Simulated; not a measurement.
# Defect calculation: F interstitial in beta Ga2O3

Method: PBE, PAW (plane waves to 420 eV). A supercell of 120 sites (1×3×2 repeats of a cell of 20 atoms) was used; the energies come from a 2×2×2 shifted sampling of its zone. Site at the start: void with 3O nearest, no. 1. Charged cells carry a point-charge image correction with potential alignment at far atoms. Dielectric constants: PBE linear response of the host. Host gap at this level: 2.01 eV. A cell of this size leaves errors of a few tenths of an eV. The semilocal functional narrows the gap, so deep levels can fall outside it. Spin–orbit coupling is left out. Each state is the lowest found from its start.

The name describes the start; the neighbours show where the atoms ended.

Charges with a result: +1, 0, −1. Others weren't obtained, and one of them could lie lower, also by skipping a charge.

```
charge         moment (μB)  point group  largest move off a lattice site (Å)  neighbours of the last F atom of the defect at the end (Å)  image correction with alignment (eV)
------  ------------------  -----------  -----------------------------------  ----------------------------------------------------------  ------------------------------------
+1*     not spin-polarised            –                                 0.52                    Ga 2.03, Ga 2.03, O 2.16, O 2.35, O 2.35                                     –
0                      1.0           Cs                                 0.43                    O 1.99, Ga 2.09, Ga 2.09, O 2.36, O 2.37                                  0.00
−1      not spin-polarised           Cs                                 0.61                                            Ga 1.96, Ga 1.96                                  0.06
```

* At this level the carrier isn't localised at the defect: at charge +1 holes occupy the valence band. Such a state is shallow or no state of the defect, and this cell gives it no level.

Point groups are those of the whole cell at tolerances of 0.03 and 0.1 Å ("near" where only the looser one holds); none is given for unsettled states.

No other site or start that was run ended lower by more than 0.1 eV.

Transition levels above the valence-band maximum: ε(0/−1) = 0.36 eV. On the lower envelope of the bound states, inside the gap: (0/−1) at 0.36 eV.

Flagged in the runs: a host whose relaxation on this sampling wasn't shown to rest, a strain field that reaches the edge of the cell.
